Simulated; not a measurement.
A run: LuNi2B2C with a change (↑↓ start, q = (0, 0, 0), 6 atoms); the program, PBEsol, PAW, cutoff 420 eV, no SOC.

Input:

Input:
```yaml
crystal:
  lattice:
    - [-1.7130189817, 1.7130189817, 5.2399036323]
    - [1.7130189817, -1.7130189817, 5.2399036323]
    - [1.7130189817, 1.7130189817, -5.2399036323]
  atoms:
    - { symbol: Lu, position: [0, 0, 0] }
    - { symbol: Ni, position: [0.25, 0.75, 0.5] }
    - { symbol: Ni, position: [0.75, 0.25, 0.5] }
    - { symbol: B, position: [0.3579345367, 0.3579345367, 0] }
    - { symbol: B, position: [0.6420654633, 0.6420654633, 0] }
    - { symbol: C, position: [0.5, 0.5, 0] }
basis: { ecutwfc: 420, ecutrho_ratio: 4, xc_grid: 2, fft_grid_basis: typed }
kpoints: { mp_grid: { grid: [15, 15, 15] } }
hamiltonian:
  xc: pbesol
  dispersion: none
  pseudopotentials: { kind: paw }
scf: { occupations: { method: fermi_dirac, width: 0.05 }, convergence: { dr2_threshold: 0.0000000006 } }
output: { forces: true, stress: true }
checkpoint: { write: state.ck, write_every: 1000 }
```

Output (explanatory and most iteration lines left out):

```
Pseudopotential: Lu, paw, valence charge 25
Pseudopotential: Ni, paw, valence charge 18
Pseudopotential: B, paw, valence charge 3
Pseudopotential: C, paw, valence charge 4
Crystal: 6 atoms, lattice volume = 61.505 Å³
Basis set: ecut = 420 eV, 1193 PW (Γ), exchange–correlation on 80×80×80 points (8 copies of the dense FFT grid, shifted against one another)
Bands: 42, of which v1, the nominal top of the filled ones, is band 36 counted from 1 (35 counted from 0)
Symmetry: 16 space group operations
Space group: I4/mmm (ITA 139), of the structure as read, at distance tolerance 3.9e-5 Å
k-points: 288 of 3375
Functional: x = pbesol(κ = 0.804, μ = 0.12345679012345678), c = pbesol(β = 0.046)
SCF iter   1: F=—  HF=-26776.721920 eV  |F-HF|=—  |Δ(HF+E_count)|=         —  Δρ=1.56e-2  dr2=1.14e-1  ethr=1.77e-3  ⟨swp⟩=6.4  Hψ=54617  notcnv=0  defer=3
SCF iter   2: F=—  HF=-26776.705454 eV  |F-HF|=—  |Δ(HF+E_count)|=   1.65e-2  Δρ=4.32e-3  dr2=1.60e-2  ethr=1.61e-4  ⟨swp⟩=3.0  Hψ=26524  notcnv=0  defer=251
SCF 1 converged in 12 iterations: F = -26776.702198 eV  dr2 = 6.04e-11
SCF converged after 12 iterations
Free energy (F): -26776.702198 eV
Internal energy: -26776.676603 eV  (E = F + TS)
E sigma→0 (E₀):  -26776.689401 eV
Entropy (-TS):   -0.025595 eV (-4.266 meV/atom)
Fermi energy:    16.699337 eV
--- Forces (eV/Å), atoms counted from 1 ---
  atom   1  Lu    -0.00000000     0.00000000     0.00000000
  atom   2  Ni     0.00000000     0.00000000    -0.00000000
  atom   3  Ni    -0.00000000     0.00000000     0.00000000
  atom   4  B     -0.00000000    -0.00000000     0.00009681
  atom   5  B      0.00000000    -0.00000000    -0.00009681
  atom   6  C      0.00000000     0.00000000     0.00000000
--- Stress (GPa, compression-positive) ---
       -0.002000      -0.000000       0.000000
       -0.000000      -0.002000      -0.000000
        0.000000      -0.000000      -0.009589
  P = ⅓ Tr σ = -0.0045 GPa (-0.045 kbar)
```

Stability against distortions was not tested. Starting moments died away, wholly or in part, for ↑↓ start, q = (0, 0, 0), 6 atoms; another magnetic solution may exist. All final runs are without spin polarisation. The cell was made from LuNi$_{2}$B$_{2}$C (space group I4/mmm, No. 139; non-magnetic; a cell from a computed database, its experimental status unchecked) by this change: ↑↓ start, q = (0, 0, 0), 6 atoms.
